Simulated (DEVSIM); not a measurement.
System: TiN/Ta2O5/n-Si capacitor, at 300 K.

```tsv
layer (left to right)	material	thickness (nm)	Nd (cm⁻³)
1	Ta2O5	7.30	-
2	Si	1800	1e17
```

Metal gate on the left, work function 4.7 eV. Fixed charge at the semiconductor interface -1.5e10 cm⁻² (in units of +e); interface traps 3e11 cm⁻² eV⁻¹, uniform in energy, neutral level at 0.7 of the gap above the valence band.

Constants are typed, rounded textbook-type inputs, not results; the design itself was drawn at random and stands for no fabricated device. Values at 300 K.

```
parameter      Ta2O5       Si
-------------  -----  -------
gap (eV)         4.4    1.124
affinity (eV)    3.3     4.05
permittivity      24     11.7
Nc (cm⁻³)          -  2.86e19
Nv (cm⁻³)          -   3.1e19
```

Simulated with DEVSIM: 1D Poisson equation in equilibrium, Boltzmann statistics, complete ionisation; no quantum confinement or tunnelling. Metal contacts follow the ideal Schottky-Mott rule: no Fermi-level pinning, no interface dipoles.

Problem. Tabulate band edges, carrier densities and field at -0.1 V on the gate.

Solution. Energies count from the Fermi level of the right contact; mesh points crowd at the junctions.

```json
[
 {"x (μm)": "0.000", "Ec (eV)": "1.500", "Ev (eV)": "-2.900", "n (cm⁻³)": "< 1e2", "p (cm⁻³)": "< 1e2", "field (V/cm)": "-69000"},
 {"x (μm)": "0.001066", "Ec (eV)": "1.493", "Ev (eV)": "-2.907", "n (cm⁻³)": "< 1e2", "p (cm⁻³)": "< 1e2", "field (V/cm)": "-69000"},
 {"x (μm)": "0.002895", "Ec (eV)": "1.480", "Ev (eV)": "-2.920", "n (cm⁻³)": "< 1e2", "p (cm⁻³)": "< 1e2", "field (V/cm)": "-69000"},
 {"x (μm)": "0.005124", "Ec (eV)": "1.464", "Ev (eV)": "-2.936", "n (cm⁻³)": "< 1e2", "p (cm⁻³)": "< 1e2", "field (V/cm)": "-69000"},
 {"x (μm)": "0.007018", "Ec (eV)": "1.451", "Ev (eV)": "-2.949", "n (cm⁻³)": "< 1e2", "p (cm⁻³)": "< 1e2", "field (V/cm)": "-69000"},
 {"x (μm)": "0.008069", "Ec (eV)": "0.690", "Ev (eV)": "-0.434", "n (cm⁻³)": "7.5e7", "p (cm⁻³)": "1.6e12", "field (V/cm)": "-130000"},
 {"x (μm)": "0.01007", "Ec (eV)": "0.665", "Ev (eV)": "-0.459", "n (cm⁻³)": "2.0e8", "p (cm⁻³)": "5.9e11", "field (V/cm)": "-120000"},
 {"x (μm)": "0.01663", "Ec (eV)": "0.587", "Ev (eV)": "-0.537", "n (cm⁻³)": "4.0e9", "p (cm⁻³)": "2.9e10", "field (V/cm)": "-110000"},
 {"x (μm)": "0.02750", "Ec (eV)": "0.473", "Ev (eV)": "-0.651", "n (cm⁻³)": "3.3e11", "p (cm⁻³)": "3.6e8", "field (V/cm)": "-96000"},
 {"x (μm)": "0.05112", "Ec (eV)": "0.288", "Ev (eV)": "-0.836", "n (cm⁻³)": "4.1e14", "p (cm⁻³)": "280000", "field (V/cm)": "-60000"},
 {"x (μm)": "0.09773", "Ec (eV)": "0.155", "Ev (eV)": "-0.969", "n (cm⁻³)": "7.1e16", "p (cm⁻³)": "1600", "field (V/cm)": "-6500"},
 {"x (μm)": "0.2506", "Ec (eV)": "0.146", "Ev (eV)": "-0.978", "n (cm⁻³)": "1.0e17", "p (cm⁻³)": "1200", "field (V/cm)": "≈ 0"},
 {"x (μm)": "0.5039", "Ec (eV)": "0.146", "Ev (eV)": "-0.978", "n (cm⁻³)": "1.0e17", "p (cm⁻³)": "1200", "field (V/cm)": "≈ 0"},
 {"x (μm)": "1.021", "Ec (eV)": "0.146", "Ev (eV)": "-0.978", "n (cm⁻³)": "1.0e17", "p (cm⁻³)": "1200", "field (V/cm)": "≈ 0"},
 {"x (μm)": "1.504", "Ec (eV)": "0.146", "Ev (eV)": "-0.978", "n (cm⁻³)": "1.0e17", "p (cm⁻³)": "1200", "field (V/cm)": "≈ 0"},
 {"x (μm)": "1.664", "Ec (eV)": "0.146", "Ev (eV)": "-0.978", "n (cm⁻³)": "1.0e17", "p (cm⁻³)": "1200", "field (V/cm)": "≈ 0"},
 {"x (μm)": "1.737", "Ec (eV)": "0.146", "Ev (eV)": "-0.978", "n (cm⁻³)": "1.0e17", "p (cm⁻³)": "1200", "field (V/cm)": "≈ 0"},
 {"x (μm)": "1.775", "Ec (eV)": "0.146", "Ev (eV)": "-0.978", "n (cm⁻³)": "1.0e17", "p (cm⁻³)": "1200", "field (V/cm)": "≈ 0"},
 {"x (μm)": "1.795", "Ec (eV)": "0.146", "Ev (eV)": "-0.978", "n (cm⁻³)": "1.0e17", "p (cm⁻³)": "1200", "field (V/cm)": "≈ 0"},
 {"x (μm)": "1.802", "Ec (eV)": "0.146", "Ev (eV)": "-0.978", "n (cm⁻³)": "1.0e17", "p (cm⁻³)": "1200", "field (V/cm)": "≈ 0"},
 {"x (μm)": "1.805", "Ec (eV)": "0.146", "Ev (eV)": "-0.978", "n (cm⁻³)": "1.0e17", "p (cm⁻³)": "1200", "field (V/cm)": "≈ 0"},
 {"x (μm)": "1.807", "Ec (eV)": "0.146", "Ev (eV)": "-0.978", "n (cm⁻³)": "1.0e17", "p (cm⁻³)": "1200", "field (V/cm)": "≈ 0"}
]
```
